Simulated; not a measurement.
# MnSi: pressure series

Base system: MnSi (space group P2_13, No. 198; a = 4.518 Å; ferromagnetic).

Cell and atoms are relaxed at each pressure.

Calculations: plane-wave PAW DFT at the PBE level (unnamed code 420 eV), no spin-orbit coupling.

Notes on the quantities. enthalpy: H = E + PV relative to the base's energy.

```json
[
 {"change": "base", "density": "5.98 g/cm³", "enthalpy": "–", "largest site moment": "0.98 μB"},
 {"change": "pressure −2 GPa", "density": "…", "enthalpy": "-0.14 eV/atom", "largest site moment": "0.99 μB"},
 {"change": "pressure −1 GPa", "density": "5.95 g/cm³", "enthalpy": "-0.07 eV/atom", "largest site moment": "0.99 μB"},
 {"change": "pressure 0.9 GPa", "density": "6.01 g/cm³", "enthalpy": "+0.06 eV/atom", "largest site moment": "0.98 μB"},
 {"change": "pressure 2.1 GPa", "density": "6.04 g/cm³", "enthalpy": "+0.15 eV/atom", "largest site moment": "0.97 μB"},
 {"change": "pressure 4.5 GPa", "density": "6.11 g/cm³", "enthalpy": "+0.32 eV/atom", "largest site moment": "0.96 μB"},
 {"change": "pressure 9 GPa", "density": "6.23 g/cm³", "enthalpy": "+0.63 eV/atom", "largest site moment": "0.92 μB"},
 {"change": "pressure 15 GPa", "density": "6.38 g/cm³", "enthalpy": "+1.04 eV/atom", "largest site moment": "0.87 μB"},
 {"change": "pressure 22.5 GPa", "density": "6.55 g/cm³", "enthalpy": "+1.54 eV/atom", "largest site moment": "0.80 μB"},
 {"change": "pressure 30 GPa", "density": "6.71 g/cm³", "enthalpy": "+2.03 eV/atom", "largest site moment": "0.73 μB"}
]
```

**Question.** Fill in the withheld entries from the trend.

**Answer.** 
- pressure −2 GPa, density: 5.92 g/cm³

Other magnetic orders, which the real material may have, were not ruled out. Load acts through the strain it causes; cell and atoms are relaxed under it. No phonon test of stability was made. Competing high-pressure phases were not computed.
